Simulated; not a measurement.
Base system: BAs in the zinc blende structure (space group F-43m, No. 216; a = 4.768 Å).

Level of theory: DFT with PBEsol, PAW potentials and a 420 eV plane-wave cutoff, spin-orbit coupling left out.

Base values:

```
Quantity                               Result
-----------------------------  --------------
Band gap                              1.08 eV
Hole mass, [100]   0.22, 0.23, 0.23 mₑ (at Γ)
Width of the top valence band         5.27 eV
```

The change: the cell is scaled by 0.9700 in all directions, atoms relaxed at fixed cell.

Predict the new energy relative to the base, band gap, hole mass and width of the top valence band.

The energy goes up by 53 meV/atom; the band gap shrinks by 0.09 eV to 0.99 eV; the hole mass (degenerate bands, along [100]) becomes 0.21, 0.21, 0.26 mₑ (at Γ) (base: 0.22, 0.23, 0.23 mₑ (at Γ)); the width of the top valence band goes up by 0.56 eV to 5.83 eV.

The base cell is relaxed; the changed cell is held under the imposed strain. Effective masses come from finite differences of ±0.01 Å⁻¹. Stability against distortions was not tested.
